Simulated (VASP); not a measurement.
# MgS: transverse stress against strain

MgS (rock salt, Fm-3m, 17.813 Å³/atom and stress up to 0.02 GPa in the relaxed cell, cube axes along x, y and z) under an equal strain ε along x and y, with z held. PBE in VASP (plane waves, PAW), 480 eV, 10×10×10 Γ-centred mesh, Gaussian smearing 0.05 eV; ions are relaxed, or left where forces stay under 0.02 eV/Å, within the symmetry of each cell. Stress is positive for a compressed cell.

Here s stands for strain and y for stress zz.

```csv
strain (%),stress zz (GPa)
-1.50,1.27
-1.00,0.83
-0.50,0.40
0.00,-0.02
0.50,-0.44
1.00,-0.84
1.50,-1.24
3.00,?
```

Taking a straight line for y over the 7 complete rows: Means: s 0, y -0.006. About the means, the sum of products is -5.8550 and the sum of squares of s is 7.0000; the slope is their ratio. Least squares gives y = -0.006 - 0.8364·s. Residuals (row less fit): 0.021, 0.000, -0.012, -0.014, -0.016, 0.002, 0.021; standard error 0.017 (degrees of freedom: 5). The slope gives the elastic constant 2C12 = 83.6 ± 0.7 GPa (± standard error of the fit, which holds the terms cut off).

Predict the withheld y at s = 3.00 from the fit, and compare with the calculation.

y = -0.006 - 0.8364 × 3.0 = -2.515 GPa. The calculation gives -2.40 GPa, 0.115 GPa above the prediction (3.1 % of the range of y in the table). The row lies outside the fitted rows, so this is an extrapolation. From the scatter of the fitted rows alone, a prediction at this place has a standard error of 0.027 GPa, so the miss is 4.3 times that.

A polynomial of degree 2 through the 12 other runs of the series gives -2.40 there, so most of the miss is curvature that the fit leaves out. Rows are the converged runs of the series near zero and its far end, less any whose ions stayed unrelaxed beside relaxed ones; series whose fitted rows scatter by over a few per cent of the range, as at a crossing or softening among them, aren't shown in this form. Most that stay on the fit to the last digits aren't either.
